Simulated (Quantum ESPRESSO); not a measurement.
Density of states of MnAs (P6_3/mmc, 4 atoms in the cell).

```
CELL_PARAMETERS angstrom
      3.81006     0.00000     0.00000
     -1.90503     3.29961     0.00000
      0.00000     0.00000     5.81169
ATOMIC_POSITIONS crystal
  Mn 0.00000 0.00000 0.00000
  Mn 0.00000 0.00000 0.50000
  As 0.66667 0.33333 0.75000
  As 0.33333 0.66667 0.25000
```
Moments meant for the start (each program seeds them in its own way; μB, in the order of the atoms Mn Mn As As): 4.0 4.0 0.0 0.0.

Computed with LDA (PZ), GBRV 1.5 ultrasoft (LDA) pseudopotentials (plane waves; Quantum ESPRESSO).

SCF settings: ecutwfc = 50 Ry; ecutrho = 400 Ry; occupations = smearing; smearing = fermi-dirac; degauss = 0.0099958 Ry; nspin = 2; potentials = {Mn: mn_lda_v1.5.uspp.F.UPF, As: as_lda_v1.uspp.F.UPF}; K_POINTS = automatic 6 6 3 0 0 0; conv_thr = 1e-10 Ry; mixing_beta = 0.3. Keys of the DOS step: nscf.calculation = nscf; nscf.verbosity = high; nscf.occupations = tetrahedra_opt; nscf.nbnd = 28; nscf.startingwfc = random; nscf.diago_thr_init = 1e-06; nscf.diagonalization = cg; dos.x.fildos = dos.dat; dos.x.Emin = -15 eV; dos.x.Emax = 30 eV; dos.x.DeltaE = 0.1 eV.

The starting cell comes from a database of computed structures (which also holds hypothetical and non-ambient phases and stackings), without a prior relaxation at this level. Its lattice was rescaled by a random factor within 2.5 % of one.

Total DOS (both spins), as means of the tabulated values in each energy bin; the zero is the program's Fermi level or highest filled level, and the curve is cut to this window:

```
E (eV) | states/eV/cell
    -7.75 |  0.00
    -7.25 |  0.00
    -6.75 |  0.00
    -6.25 |  0.00
    -5.75 | # 0.17
    -5.25 | ###### 1.57
    -4.75 | ############ 2.86
    -4.25 | ######### 2.14
    -3.75 | ############## 3.41
    -3.25 | ######################### 6.20
    -2.75 | ################ 3.98
    -2.25 | ############################## 7.34
    -1.75 | ######################## 5.90
    -1.25 | ########## 2.49
    -0.75 | ######### 2.15
    -0.25 | ########### 2.79
     0.25 | ########### 2.73
     0.75 | ########################### 6.62
     1.25 | #################### 4.97
     1.75 | ############# 3.12
     2.25 | ########### 2.68
     2.75 | ####### 1.81
```

Around zero the curve holds about 3.1 states/eV/cell.
